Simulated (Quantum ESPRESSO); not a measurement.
A self-consistent single point of MnS (P3m1, 4 atoms in the cell) with Quantum ESPRESSO.

Computed with LDA (PZ), GBRV 1.5 ultrasoft (LDA) pseudopotentials (plane waves; Quantum ESPRESSO 7.5).

```yaml
crystal:
  lattice:
    - [3.97335, 0.00000, 0.00000]
    - [-1.98667, 3.44102, 0.00000]
    - [0.00000, 0.00000, 6.37424]
  atoms:
    - { symbol: Mn, position: [0.33333, 0.66667, 0.00668], spin: 4.0 }
    - { symbol: Mn, position: [0.66667, 0.33333, 0.49886], spin: 4.0 }
    - { symbol: S, position: [0.66667, 0.33333, 0.12615] }
    - { symbol: S, position: [0.33333, 0.66667, 0.62614] }
```
(The spins are starting values, not results.)

Reference input (self-consistent single point, DFT, LDA (PZ), plane waves, GBRV 1.5 ultrasoft (LDA) pseudopotentials): ecutwfc = 50 Ry; ecutrho = 400 Ry; occupations = smearing; smearing = fd; degauss = 0.0073499 Ry; nspin = 2; potentials = {Mn: mn_lda_v1.5.uspp.F.UPF, S: s_lda_v1.4.uspp.F.UPF}; K_POINTS = automatic 5 5 3 0 0 0; conv_thr = 1e-11 Ry; mixing_beta = 0.4. This run's input differs from it in these lines:

```diff
@@ -16,3 +16,3 @@
  smearing = 'fd',
- degauss = 0.0073499,
+ degauss = 0.02205,
  nspin = 2,
@@ -33,3 +33,3 @@
 K_POINTS automatic
-5 5 3  0 0 0
+7 7 4  0 0 0
 CELL_PARAMETERS angstrom
```

Output, abridged:

```
     Self-consistent Calculation

     iteration #  1     ecut=    50.00 Ry     beta= 0.40

     total energy              =    -470.03031241 Ry
     estimated scf accuracy    <       1.48489896 Ry

     total magnetization       =     7.05 Bohr mag/cell
     absolute magnetization    =     7.19 Bohr mag/cell

     iteration #  2     ecut=    50.00 Ry     beta= 0.40

     total energy              =    -470.20949158 Ry
     estimated scf accuracy    <       2.15411150 Ry

     total magnetization       =     5.74 Bohr mag/cell
     absolute magnetization    =     6.15 Bohr mag/cell

     iteration #  3     ecut=    50.00 Ry     beta= 0.40

   [... lines left out ...]

     iteration # 61     ecut=    50.00 Ry     beta= 0.40

     total energy              =    -470.59224511 Ry
     estimated scf accuracy    <          3.4E-11 Ry

     total magnetization       =     7.26 Bohr mag/cell
     absolute magnetization    =     7.33 Bohr mag/cell

     iteration # 62     ecut=    50.00 Ry     beta= 0.40

     Magnetic moment per site  (integrated on atomic sphere of radius R)
     atom   1 (R=0.247)  charge= 12.9124  magn=  3.1187
     atom   2 (R=0.247)  charge= 12.9087  magn=  3.3089
     atom   3 (R=0.247)  charge=  4.0017  magn= -0.0172
     atom   4 (R=0.247)  charge=  3.9894  magn= -0.0098
     End of self-consistent calculation

     the Fermi energy is     7.1010 ev

!    total energy              =    -470.59224511 Ry
     estimated scf accuracy    <          5.1E-13 Ry
     smearing contrib. (-TS)   =      -0.07915239 Ry
     internal energy E=F+TS    =    -470.51309272 Ry

     total magnetization       =     7.26 Bohr mag/cell
     absolute magnetization    =     7.33 Bohr mag/cell

     convergence has been achieved in  62 iterations

     Forces acting on atoms (cartesian axes, Ry/au):

     atom    1 type  1   force =     0.00000000    0.00000000   -0.00429179
     atom    2 type  1   force =     0.00000000    0.00000000   -0.00123122
     atom    3 type  2   force =     0.00000000    0.00000000   -0.00286954
     atom    4 type  2   force =     0.00000000    0.00000000    0.00839255

     Total force =     0.009930     Total SCF correction =     0.000003

          total   stress  (Ry/bohr**3)                   (kbar)     P=     -119.83
  -0.00082043   0.00000000   0.00000000         -120.69        0.00        0.00
   0.00000000  -0.00082043   0.00000000            0.00     -120.69        0.00
   0.00000000   0.00000000  -0.00080283            0.00        0.00     -118.10

   JOB DONE.
```

The run converged in 62 iterations. Against the reference run the free energy goes down by 112 meV/atom, the pressure goes from -11.08 to -11.98 GPa, the largest force goes from 0.148 to 0.216 eV/Å and the size of the net moment goes from 1.95 to 1.81 μB/atom. The full log also holds: “c_bands:  2 eigenvalues not converged”. The full log also holds: “c_bands:  3 eigenvalues not converged”.

The starting cell comes from a database of computed structures (which also holds hypothetical and non-ambient phases and stackings), without a prior relaxation at this level. Its lattice was rescaled by up to half a per cent. One atom was moved a little off its site on purpose. Both runs are ferromagnetic, as started. Real MnS is an antiferromagnet, and antiparallel moments were not tried here, so these values don't describe its ground state. With a pressure of about -12 GPa the cell is away from its equilibrium volume at this level.

Cost on one core of a shared machine: roughly 6 min.
